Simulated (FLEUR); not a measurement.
A self-consistent single point of MgH2 (P4_2/mnm, 6 atoms in the cell) with FLEUR.

Method: LDA (Perdew-Zunger), all-electron FLAPW (FLEUR), scalar-relativistic valence.

```
MgH2
1.0
    4.53220     0.00000     0.00000
    0.00000     4.53220     0.00000
    0.00000     0.00000     3.02965
Mg H
2 4
Direct
  0.50000   0.50000   0.50000
  0.00000   0.00000   0.00000
  0.69557   0.69557   0.00000
  0.30443   0.30443   0.00000
  0.80443   0.19557   0.50000
  0.19557   0.80443   0.50000
```

Reference input (self-consistent single point, DFT, PBE, all-electron FLAPW (FLEUR), scalar-relativistic valence): Kmax = 4.4 1/bohr; GmaxXC = 17.6 1/bohr; xcFunctional = pbe; jspins = 1; l_soc = F; mode = hist; fermiSmearingEnergy = 0.0001 Htr; mesh (inpgen div1-3) = 6 6 9; inpgen gamma flag = true; Gmax = 17.6 1/bohr; numbands = 0; maxIterBroyd = 99. This run's input differs from it in these lines:

```diff
@@ -18,2 +18,3 @@
 &comp jspins=1 /
+&exco xctyp='pz' /
 &kpt div1=6 div2=6 div3=9 gamma=t /
@@ -30,3 +31,3 @@
       <coreElectrons ctail="T" frcor="F" kcrel="0" coretail_lmax="0"/>
-      <xcFunctional name="pbe" relativisticCorrections="F"/>
+      <xcFunctional name="pz" relativisticCorrections="F"/>
       <magnetism jspins="1"/>
```

Output, abridged:

```
 Iteration:     1   Distance:      12.13745505 me/bohr^3
 Iteration:     2   Distance:      11.29681209 me/bohr^3
 Iteration:     3   Distance:       1.79134995 me/bohr^3
 Iteration:     4   Distance:       2.00311726 me/bohr^3
 Iteration:     5   Distance:       0.73868691 me/bohr^3
   [... 4 lines left out ...]
 Iteration:    10   Distance:       0.00049146 me/bohr^3
 Iteration:    11   Distance:       0.00029734 me/bohr^3
 Iteration:    12   Distance:       0.00004340 me/bohr^3
 Iteration:    13   Distance:       0.00000393 me/bohr^3
 Reset of history
 Run finished successfully
 Stop message:
   Structural relaxation: new displacements generated

[file out, last iteration]
             iter=     14
[...]
          total density-effective poten   -6.1340627018E+02
          total charge density-energy d   -3.2601208261E+01
 Updated energy parameters for spin:           1
[...]
 fermi energy and band-weighting factors:
    0.399958    0.408389    0.441397

[...]
FERMIE:
          first approx. to ef    (T=0)  :   0.011152 htr   (energy of the highest occ. eigenvalue)
          number of occ. states  (T=0)  :        600
          first approx. to seigv (T=0)  : -28.959587 htr
          sum of weights of occ. states :  12.000000
          sum of semicore charge        :   0.000000 e
FERHIS:  Fermi-Energy by histogram:
          bandgap                     :   0.128886 htr
   [... lines left out ...]
          charge neutrality (T=0)     :   0.000000    (zero if the highest occ. eigenvalue is "entirely" occupied)
 Direct bandgap for spin            1 :   0.16068874509296907       Htr
 ---->    free energy=                      -401.3787652326 htr
   [... lines left out ...]
      extrapolation for T->0
 ---->    total electron energy=            -401.3787652326 htr
 ***** TOTAL FORCES ON ATOMS *****
 TOTAL FORCE FOR ATOM TYPE=  1  X=  4.282   Y=  4.282   Z=  2.863
                       FX_TOT= 0.000000 FY_TOT= 0.000000 FZ_TOT= 0.000000
 TOTAL FORCE FOR ATOM TYPE=  2  X= -2.607   Y= -2.607   Z=  0.000
                       FX_TOT=-0.000131 FY_TOT=-0.000131 FZ_TOT= 0.000000
```

The run converged in 13 iterations. FLEUR gives forces in its relaxation mode, with a further iteration, so its stop message speaks of a relaxation. Against the reference run the largest force goes from 0.003 to 0.010 eV/Å and the gap on the mesh goes from 3.870 to 3.507 eV.

The starting cell comes from a database of computed structures (which also holds hypothetical and non-ambient phases and stackings), without a prior relaxation at this level. Its lattice was rescaled by a random factor within 2.5 % of one. Values depend on the basis (sphere radii, cutoffs, local orbitals), which need not be converged.

Cost on one core of a shared machine: roughly 80 s.
